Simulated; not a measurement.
Reference: C (P6_3/mmc), PBE, rigid bands (plane waves, PAW, scalar-relativistic); axes and stresses refer to this cell.

```
C
1.0
    2.49882     0.00000     0.00000
   -1.24941     2.16404     0.00000
    0.00000     0.00000     4.16086
C
4
Direct
  0.33333   0.66667   0.00030
  0.66667   0.33333   0.50030
  0.33333   0.66667   0.37470
  0.66667   0.33333   0.87470
```

The Seebeck coefficient, n-type 1e19 cm⁻³ is -240 μV/K and the electron mass along x comes out as 0.48 mₑ. The band gap comes out as 3.29 eV.

Change: biaxial stress in the c plane of -11 GPa (compression positive). What happens to Seebeck coefficient, n-type 1e19 cm⁻³, electron mass along x, band gap?

Seebeck coefficient, n-type 1e19 cm⁻³ moves little, to -242 μV/K; electron mass along x moves little, to 0.48 mₑ; band gap moves little, to 3.37 eV.

Change: biaxial stress in the c plane of -44 GPa (compression positive). What happens to Seebeck coefficient, n-type 1e19 cm⁻³, electron mass along x, band gap?

Seebeck coefficient, n-type 1e19 cm⁻³ increases in size to -250 μV/K; electron mass along x increases to 0.52 mₑ; band gap increases to 3.58 eV.

Change: biaxial stress in the c plane of 11 GPa (compression positive). What happens to Seebeck coefficient, n-type 1e19 cm⁻³, electron mass along x, band gap?

Seebeck coefficient, n-type 1e19 cm⁻³ moves little, to -239 μV/K; electron mass along x moves little, to 0.47 mₑ; band gap moves little, to 3.21 eV.

Change: biaxial stress in the c plane of 33 GPa (compression positive). What happens to Seebeck coefficient, n-type 1e19 cm⁻³, electron mass along x, band gap?

Seebeck coefficient, n-type 1e19 cm⁻³ moves little, to -237 μV/K; electron mass along x decreases to 0.45 mₑ; band gap falls to 3.03 eV.

Change: uniaxial stress along c of 22 GPa (compression positive). What happens to Seebeck coefficient, n-type 1e19 cm⁻³, electron mass along x, band gap?

Seebeck coefficient, n-type 1e19 cm⁻³ moves little, to -240 μV/K; electron mass along x moves little, to 0.48 mₑ; band gap moves little, to 3.27 eV.

Masses are for dilute carriers at 300 K, harmonic means over directions unless an axis is named. Seebeck coefficients are for the stated density at 300 K, with one relaxation time for all states and whether or not that doping can be reached. Spin-orbit coupling is left out unless a row names it. Stresses and pressures are the targets of the relaxation.  The structure type is held under load, also where the real crystal would transform.
